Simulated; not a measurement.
N vacancy + 1 H in wurtzite AlN (start: the N site; 1 H on the vacancy's neighbours; 96-site cell, 2×2×2 shifted sampling). Calculation: PBE, PAW (plane waves to 420 eV). Total energies of the localised charge states, counted from that of charge +2, and their image corrections (point charge with alignment); the host's valence-band maximum lies at 6.942 eV on the cells' energy zero and its gap is 4.03 eV.

```json
[
 {"charge": "+2", "moment (μB)": "not spin-polarised", "E − E(first) (eV)": "0.000", "correction (eV)": "0.702"},
 {"charge": "+1", "moment (μB)": "1.0", "E − E(first) (eV)": "9.971", "correction (eV)": "0.155"},
 {"charge": "0", "moment (μB)": "not spin-polarised", "E − E(first) (eV)": "19.295", "correction (eV)": "0.000"},
 {"charge": "−1", "moment (μB)": "1.0", "E − E(first) (eV)": "29.629", "correction (eV)": "0.259"}
]
```

**Question.** Derive the transition levels above the valence-band maximum and say which of them are thermodynamic.

**Answer.** A level is the Fermi energy at which two charges have equal formation energy: ε(q/q′) = [E(q′) + corr(q′) − E(q) − corr(q)] / (q − q′) − E_VBM.
ε(+2/+1) = [(9.971 + 0.155) − (0.000 + 0.702)] / 1 − 6.942 = 2.48 eV
ε(+1/0) = [(19.295 + 0.000) − (9.971 + 0.155)] / 1 − 6.942 = 2.23 eV
ε(0/−1) = [(29.629 + 0.259) − (19.295 + 0.000)] / 1 − 6.942 = 3.65 eV
Charge +1 lies above the lower envelope where its neighbours cross, so the level that counts is ε(+2/0) = [(19.295 + 0.000) − (0.000 + 0.702)] / 2 − 6.942 = 2.35 eV.
Thermodynamic levels at least 0.1 eV inside the gap: (+2/0) at 2.35 eV; (0/−1) at 3.65 eV. They hold to tenths of an eV in this cell. Only the charges listed were compared. The geometries come from one start. Flagged in the runs: a host whose relaxation on this sampling wasn't shown to rest, a strain field that reaches the edge of the cell.
